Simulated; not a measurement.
```yaml
crystal:
  lattice:
    - [3.86904, 0.00000, 0.00000]
    - [0.00000, 5.46735, 0.00000]
    - [0.00000, 0.00000, 31.20170]
  atoms:
    - { symbol: Si, position: [0.00000, 0.97542, 0.00036] }
    - { symbol: Si, position: [0.50000, 0.22324, 0.99966] }
    - { symbol: Si, position: [0.50000, 0.46580, 0.06188] }
    - { symbol: Si, position: [0.00000, 0.71545, 0.06188] }
    - { symbol: Si, position: [0.00000, 0.97542, 0.12339] }
    - { symbol: Si, position: [0.50000, 0.22324, 0.12409] }
    - { symbol: Ga, position: [0.50000, 0.49404, 0.18518] }
    - { symbol: P, position: [0.00000, 0.75197, 0.18573] }
    - { symbol: Ga, position: [0.00000, 0.00899, 0.24830] }
    - { symbol: P, position: [0.50000, 0.25989, 0.24936] }
    - { symbol: Ga, position: [0.50000, 0.50720, 0.31180] }
    - { symbol: P, position: [0.00000, 0.75857, 0.31097] }
    - { symbol: Ga, position: [0.00000, 0.00725, 0.37379] }
    - { symbol: P, position: [0.50000, 0.25850, 0.37426] }
    - { symbol: Ga, position: [0.50000, 0.50720, 0.43677] }
    - { symbol: P, position: [0.00000, 0.75856, 0.43651] }
    - { symbol: Ga, position: [0.00000, 0.00719, 0.49921] }
    - { symbol: P, position: [0.50000, 0.25847, 0.49932] }
    - { symbol: Ga, position: [0.50000, 0.50721, 0.56188] }
    - { symbol: P, position: [0.00000, 0.75854, 0.56188] }
    - { symbol: Ga, position: [0.00000, 0.00719, 0.62454] }
    - { symbol: P, position: [0.50000, 0.25847, 0.62443] }
    - { symbol: Ga, position: [0.50000, 0.50720, 0.68698] }
    - { symbol: P, position: [0.00000, 0.75856, 0.68724] }
    - { symbol: Ga, position: [0.00000, 0.00725, 0.74996] }
    - { symbol: P, position: [0.50000, 0.25850, 0.74949] }
    - { symbol: Ga, position: [0.50000, 0.50720, 0.81195] }
    - { symbol: P, position: [0.00000, 0.75857, 0.81278] }
    - { symbol: Ga, position: [0.00000, 0.00899, 0.87545] }
    - { symbol: P, position: [0.50000, 0.25989, 0.87439] }
    - { symbol: Ga, position: [0.50000, 0.49404, 0.93857] }
    - { symbol: P, position: [0.00000, 0.75197, 0.93802] }
```

Computed with PBE (plane waves to 420 eV, PAW). Spin–orbit coupling is left out; PBE gaps are too small against experiment. Its k-point mesh 6×5×1, Fermi–Dirac width 0.01 eV.

### Question
This cell holds two materials in layers. Name them, and give its gap.

### Answer
A (110) superlattice of 3 layers of Si and 13 of GaP (Si in the diamond type, GaP in the zinc blende type), in-plane lattice that of Si; the cell holds Si6Ga13P13.
| Property | Value |
|---|---|
| strain of bulk GaP held on this lattice, in plane and along the normal | -0.63 and -0.70 %, then +0.36 % |
| PBE gap of the superlattice over the mesh and listed points off it | 1.05 eV |
